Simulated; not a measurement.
## A computed series for KMgF3: response to strain

Start from KMgF₃ in the cubic perovskite structure (space group Pm-3m, No. 221; a = 3.9913 Å). Axes: x, y, z lie along the cube axes.

Strains are applied to the cell and any free atomic positions relax; under biaxial strain the out-of-plane vector relaxes too.

Method: PBEsol, without spin-orbit coupling.

```csv
"biaxial strain, plane normal [111], relaxed out of plane (%)",out-of-plane strain (%)
-2.5,1.68
-2,1.33
-1.5,0.99
-1,?
-0.5,0.32
0,0.00
```

Question: Fit ε⊥ = −νε + γε² (strains in %) to the rows shown and predict the withheld row.

Answer: Least squares on the printed values gives ν = 0.64 (the biaxial Poisson response) and γ = 0.014 (largest residual 0.00 %); this predicts 0.65 %, and the run gives 0.65 %, in agreement.

Whether these cells are dynamically stable was not tested.
